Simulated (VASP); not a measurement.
# BN: transverse stress against strain

BN (zinc blende, F-43m, 5.753 Å³/atom and stress up to 0.30 GPa in the relaxed cell, cube axes along x, y and z) under an equal strain ε along x and y, with z held. LDA in VASP (plane waves, PAW), 600 eV, 14×14×14 Γ-centred mesh, Gaussian smearing 0.05 eV; ions are relaxed, or left where forces stay under 0.02 eV/Å, within the symmetry of each cell. Stress is positive for a compressed cell.

Here s stands for strain and y for stress zz.

| strain (%) | stress zz (GPa) |
|---|---|
| -3.00 | ? |
| -1.50 | 5.86 |
| -1.00 | 3.71 |
| -0.50 | 1.66 |
| 0.00 | -0.30 |
| 0.50 | -2.17 |
| 1.00 | -3.96 |
| 1.50 | -5.68 |

Q: Fit y against s with a straight line, and predict the withheld value at s = -3.00.

A: Means: s 0, y -0.126. About the means, the sum of products is -26.895 and the sum of squares of s is 7.0000; the slope is their ratio. Least squares gives y = -0.126 - 3.8421·s. Residuals (row less fit): 0.223, -0.006, -0.135, -0.174, -0.123, 0.008, 0.209; standard error 0.177 (degrees of freedom: 5). The slope gives the elastic constant 2C12 = 384 ± 7 GPa (± standard error of the fit, which holds the terms cut off). At the withheld row, y = -0.126 - 3.8421 × (-3.0) = 11.400 GPa. The calculation gives 12.88 GPa, 1.480 GPa above the prediction (8.0 % of the range of y in the table). The row lies outside the fitted rows, so this is an extrapolation. From the scatter of the fitted rows alone, a prediction at this place has a standard error of 0.276 GPa, so the miss is 5.4 times that.

A polynomial of degree 2 through the 12 other runs of the series gives 12.81 there, so most of the miss is curvature that the fit leaves out. Rows are the converged runs of the series near zero and its far end, less any whose ions stayed unrelaxed beside relaxed ones; series whose fitted rows scatter by over a few per cent of the range, as at a crossing or softening among them, aren't shown in this form. Most that stay on the fit to the last digits aren't either.
